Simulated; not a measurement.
```xyz
68
Lattice="21.5000 0.0000 0.0000 0.0000 20.5000 0.0000 0.0000 0.0000 8.3698" Properties=species:S:1:pos:R:3 pbc="T T T"
B      6.9441    10.2500     5.5750
As     7.0520    10.2500     7.6374
B      7.9573     8.5481     8.3657
As     8.0364     8.5525     2.0587
B      7.9573    11.9519     8.3657
As     8.0364    11.9475     2.0587
B      8.9450     6.8379     2.7828
As     8.9974     6.9283     4.8340
B      8.9475    10.2500     2.8187
As     8.9142    10.2500     4.9049
B      8.9450    13.6621     2.7828
As     8.9974    13.5717     4.8340
B      9.9519     8.5819     5.6068
As     9.9291     8.5424     7.6906
B      9.9519    11.9181     5.6068
As     9.9291    11.9576     7.6906
B     10.9200     6.8376     8.3657
As    10.8843     6.9083     2.0587
B     10.9150    10.2500    -0.0074
As    10.9150    10.2500     2.0961
B     10.9200    13.6624    -0.0041
As    10.8843    13.5917     2.0587
B     11.8988     8.5461     2.8187
As    11.9154     8.5173     4.9049
B     11.8988    11.9539     2.8187
As    11.9154    11.9827     4.9049
B     12.9002     6.8110     5.5749
As    12.8465     6.9045     7.6373
B     12.8413    10.2500     5.6067
As    12.8868    10.2500     7.6906
B     12.9002    13.6890     5.5749
As    12.8465    13.5955     7.6373
B     13.8677     8.5394    -0.0041
As    13.8244     8.6058     2.0587
B     13.8677    11.9606    -0.0041
As    13.8244    11.8942     2.0587
B     14.8550    10.2500     2.7827
As    14.7507    10.2500     4.8340
H      6.4055    11.2691     5.2075
H      6.4055     9.2309     5.2075
H      5.6287    10.2500     8.1856
H      7.3917     7.5487     7.9967
H      6.6111     8.5510     2.5927
H      7.3917    12.9513     7.9967
H      6.6111    11.9490     2.5927
H      8.3742     5.8492     2.4033
H      7.5952     6.8188     5.3953
H      9.6046     5.6595     5.3950
H      8.3742    14.6508     2.4033
H      9.6046    14.8405     5.3950
H      7.5952    13.6812     5.3953
H     10.3371     5.8481     7.9967
H     11.5956     5.6732     2.5928
H     10.3371    14.6519     7.9967
H     11.5956    14.8268     2.5928
H     12.2866     5.8353     5.2076
H     14.0519     6.8540     5.2073
H     13.5580     5.6719     8.1855
H     12.2866    14.6647     5.2076
H     14.0519    13.6460     5.2073
H     13.5580    14.8281     8.1855
H     15.0160     8.5494     7.9967
H     14.5383     7.3722     2.5927
H     15.0160    11.9506     7.9967
H     14.5383    13.1278     2.5927
H     15.9965    10.2500     2.4032
H     15.5461    11.4100     5.3950
H     15.5461     9.0900     5.3950
```

Computed with PBE (plane waves to 420 eV, PAW). Mesh 1×1×4. No spin polarisation. One-dimensional cell, images about 11 Å apart. An idealised model, cut from the bulk lattice. Symmetry and one short period hold its shape; lower forms weren't sought. Values not marked SOC lack spin–orbit coupling.

Task: Tabulate the two highest filled and two lowest empty levels along the axis, from the valence top.

Result: 
| k (2π/c) | v2 (eV) | v1 (eV) | c1 (eV) | c2 (eV) |
|---|---|---|---|---|
| 0.000 | -0.53 | 0.00 | 3.17 | 3.17 |
| 0.042 | -0.53 | -0.01 | 3.16 | 3.16 |
| 0.083 | -0.53 | -0.05 | 3.14 | 3.14 |
| 0.125 | -0.54 | -0.12 | 3.12 | 3.12 |
| 0.167 | -0.55 | -0.21 | 3.10 | 3.10 |
| 0.208 | -0.56 | -0.33 | 3.09 | 3.09 |
| 0.250 | -0.57 | -0.47 | 3.08 | 3.08 |
| 0.292 | -0.58 | -0.58 | 3.09 | 3.09 |
| 0.333 | -0.60 | -0.60 | 3.10 | 3.10 |
| 0.375 | -0.62 | -0.62 | 3.11 | 3.11 |
| 0.417 | -0.65 | -0.65 | 3.13 | 3.13 |
| 0.458 | -0.67 | -0.67 | 3.14 | 3.14 |
| 0.500 | -0.68 | -0.68 | 3.14 | 3.15 |
